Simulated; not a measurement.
## Effect of two layers a cell, second shifted by a/√3 one way, start P-6m2 on MoTe2

Start from MoTe₂ in the 2H-MoS2 type structure (space group P6_3/mmc, No. 194; a = 3.497 Å, c = 13.696 Å; layered, stacked along the Cartesian z axis).

The change: the layers are restacked (two layers a cell, second shifted by a/√3 one way, start P-6m2; a/√3 is a third of the long diagonal of a hexagonal layer's cell, and shifts in brackets are in units of the in-plane vectors) and relaxed.

The values are results of PBE-D3(BJ), PAW, 420 eV (scalar-relativistic without spin-orbit coupling), not measurements. k-mesh 11×11×3 (Γ-centred); smearing 0.05 eV (Fermi–Dirac).

The volume per atom goes up by 0.15 Å³ (24.17 Å³ → 24.32 Å³) and the density decreases by 0.05 g/cm³, from 8.04 g/cm³ to 7.99 g/cm³. The energy goes up by 6 meV/atom and the band gap rises by 0.025 eV to 0.63 eV. The gap character (in this cell's own zone, which can be folded) comes out as indirect, Γ → K–Γ (38 % along).

Final structure:

```
CELL_PARAMETERS angstrom
      3.50656     0.00000     0.00000
     -1.75328     3.03677     0.00000
      0.00000     0.00000    13.70090
ATOMIC_POSITIONS crystal
  Te 0.33333 0.66667 0.36773
  Mo 0.66667 0.33333 0.50000
  Te 0.33333 0.66667 0.63227
  Te 0.66667 0.33333 0.86782
  Mo 0.00000 0.00000 0.00000
  Te 0.66667 0.33333 0.13218
```

Spin-orbit coupling, missing from the scalar runs, can matter with Te. No phonon test of stability was made. The D3 term's C6 switches between coordination references near this geometry, which can add small steps to energies. k-point labels follow each cell's own Brillouin zone.
